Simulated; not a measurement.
A self-consistent single point of AlFe3 (P4mm, 4 atoms in the cell) with the unnamed code.

Method of the run: PBEsol, default PAW files made with PBE (plane waves; the unnamed code).

```xyz
4
Lattice="3.6211 0.0000 0.0000 0.0000 3.6211 0.0000 0.0000 0.0000 3.6211" Properties=species:S:1:pos:R:3 pbc="T T T"
Al     0.0000     0.0000     0.0500
Fe     0.0000     1.8105     1.8105
Fe     1.8105     0.0000     1.8105
Fe     1.8105     1.8105     0.0000
```
Moments meant for the start (each program seeds them in its own way; μB, in the order of the atoms Al Fe Fe Fe): 0.0 4.0 4.0 4.0.

Reference input (self-consistent single point, DFT, PBEsol, plane waves, default PAW files made with PBE): basis.ecutwfc = 30.9 Ry; kpoints.mp_grid.grid = 9 9 9; hamiltonian.xc = pbesol; hamiltonian.pseudopotentials = {kind: paw} (the program's default PAW files); magnetization.spin_polarized = true; scf.occupations.method = fermi_dirac; scf.occupations.width = 0.0073 Ry. This run's input differs from it in these lines:

Unnamed-code input:
```diff
@@ -15,3 +15,3 @@
   mp_grid:
-    grid: [9, 9, 9]
+    grid: [7, 7, 7]
 hamiltonian:
@@ -25,3 +25,3 @@
     method: fermi_dirac
-    width: 0.0073 Ry
+    width: 0.0037 Ry
 output:
```

Output (repeated stretches shortened):

```
SCF iter   1: F=—  HF=-13873.462338 eV  |F-HF|=—  |Δ(HF+E_count)|=         —  Δρ=2.05e-1 (↑2.05e-1 ↓9.69e-2)  dr2=5.12e0  dr2_m=9.42e0  M=6.614 μB ∫|m|=6.901 μB  β_m=0.30  ethr=3.10e-3  ⟨swp⟩=6.9  Hψ=11817  notcnv=0
Mixer restart at iter 1: flushing history
all-band conjugate gradients solve this SCF's bands
preconditioner: auto → Kerker (q_TF=auto, 2.761 Å⁻¹)
spin=Collinear: Kerker preconditioning applied to the charge; magnetization (m = ρ↑ − ρ↓) channel mixes plain (no charge-response kernel on spin).
   [... lines left out ...]
SCF iter  13: F=—  HF=-13871.787763 eV  |F-HF|=—  |Δ(HF+E_count)|=   6.65e-9  Δρ=4.35e-6 (↑1.98e-6 ↓4.35e-6)  dr2=1.49e-8  dr2_m=8.15e-10  M=6.807 μB ∫|m|=7.211 μB  β_m=0.93  ethr=4.01e-11  ⟨swp⟩=2.2  Hψ=3842  notcnv=0  defer=243
SCF iter  14: F=-13871.787763 eV  HF=-13871.787763 eV  |F-HF|=1.54e-9  |Δ(HF+E_count)|=   2.48e-9  Δρ=9.96e-7 (↑9.26e-7 ↓9.96e-7)  dr2=1.55e-9  dr2_m=2.27e-11  M=6.807 μB ∫|m|=7.211 μB  ethr=2.93e-11  ⟨swp⟩=7.2  Hψ=12246  notcnv=0
SCF 1 converged in 14 iterations: F = -13871.787763 eV  dr2 = 1.55e-9
Magnetization: 6.8075 μB (28.9037 up, 22.0963 down)
Absolute magnetization: 7.2111 μB (∫|ρ↑−ρ↓|, with the PAW one-centre terms)
Spin contamination: 0.1240 ħ² per cell (⟨S²⟩ above its minimum at these occupations)
Per-site moments (μB) at R_I (Å): [(-0.09124573997911892, 1.0417242973945704), (2.30642413137857, 1.0417242973945704), (2.3064241313785683, 1.0417242973945704), (2.3133846992115523, 1.056206300619492)]
Free energy (F): -13871.787763 eV
Internal energy: -13871.769653 eV  (E = F + TS)
E sigma→0 (E₀):  -13871.778708 eV
Entropy (-TS):   -0.018110 eV (-4.528 meV/atom)
Fermi energy:    15.967834 eV
--- Forces (eV/Å), atoms counted from 1 ---
  atom   1  Al    -0.00000000     0.00000000    -0.47534915
  atom   2  Fe     0.00000000     0.00000000     0.24746885
   [... lines left out ...]
  atom   4  Fe     0.00000000     0.00000000    -0.01958545
--- Stress (GPa, compression-positive) ---
       -3.024253       0.000000       0.000000
        0.000000      -3.024253       0.000000
        0.000000       0.000000      -3.052803
  P = ⅓ Tr σ = -3.0338 GPa (-30.338 kbar)
  The stress holds the Pulay correction. Without it, at fixed plane waves, as pw.x and ABINIT print it: P = -3.1254 GPa
```

The run converged in 14 iterations. Against the reference run the free energy goes up by 6.8 meV/atom, the pressure goes from -3.37 to -3.03 GPa, the largest force hardly changes (0.473 to 0.475 eV/Å) and the size of the net moment moves little (1.68 to 1.70 μB/atom).

The starting cell comes from a database of computed structures (which also holds hypothetical and non-ambient phases and stackings), without a prior relaxation at this level. Its lattice was rescaled by up to half a per cent. One atom was moved a little off its site on purpose. The magnetic order is the one reached from the typed start; others were not searched systematically. With a pressure of about -3 GPa the cell is away from its equilibrium volume at this level. The unnamed code's pressure includes its estimate of the finite-basis (Pulay) stress.
